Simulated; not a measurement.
# Do energy and pressure agree? Two volumes of Ni₃Al (P4mm, 4 atoms in the cell)

```
CELL_PARAMETERS angstrom
      3.58785     0.00000     0.00000
      0.00000     3.58785     0.00000
      0.00000     0.00000     3.58785
ATOMIC_POSITIONS crystal
  Al 0.00000 0.00000 0.01394
  Ni 0.00000 0.50000 0.50000
  Ni 0.50000 0.00000 0.50000
  Ni 0.50000 0.50000 0.00000
```
Moments meant for the start (each program seeds them in its own way; μB, in the order of the atoms Al Ni Ni Ni): 0.0 0.5 0.5 0.5.

Level of theory: PBE, PAW files (plane waves).

Settings: basis.ecutwfc = 1010 eV; kpoints.mp_grid.grid = 7 7 7; hamiltonian.xc = pbe; hamiltonian.pseudopotentials = {kind: paw} (the program's default PAW files); magnetization.spin_polarized = true; scf.occupations.method = gaussian; scf.occupations.width = 0.1 eV. This cutoff ends a ladder whose last two steps agree within 1 meV/atom.

The second cell is the first with its lattice scaled by 0.98, at the same fractional positions.

The starting cell has typed, rounded lattice constants, without a prior relaxation at this level. Its lattice was rescaled by up to half a per cent. One atom was moved a little off its site on purpose. The magnetic order is the one reached from the typed start; others were not searched systematically. The program's pressure includes its estimate of the finite-basis (Pulay) stress.

Net moments: 0.20 and 0.19 μB/atom.

| cell | volume (Å³/atom) | pressure (GPa) | F less the first cell's (meV/atom) |
|---|---|---|---|
| first | 11.5463 | -3.07 | 0.00 |
| second | 10.8673 | 8.63 | ? |

Question: Estimate the energy of the second cell from the pressures, and the bulk modulus between the two volumes.

Answer: With P = −dF/dV, the trapezoid gives ΔF ≈ −(P₁ + P₂)/2 · ΔV = −(2.780 GPa) · (-0.6790 Å³) = 11.78 meV/atom (1 eV/Å³ = 160.22 GPa). The modulus at fixed fractional positions is B = −ΔP/Δln V = 193 GPa, a mean over the interval. P(V) is curved, so the trapezoid lies high by about |ΔV|³·B·(1 + B′)/(12·V̄²) = 1.25 meV/atom for an assumed B′ = 4, which leaves 10.53 meV/atom. The runs gave 10.41 meV/atom, a miss of 0.12 meV/atom. Cases were kept where this miss is small, so the page shows the method and is no test of it.

Left out of this page: 15 runs of the series outside the window shown, repeating another row's setting, or not comparable.

Keys are those of the program.
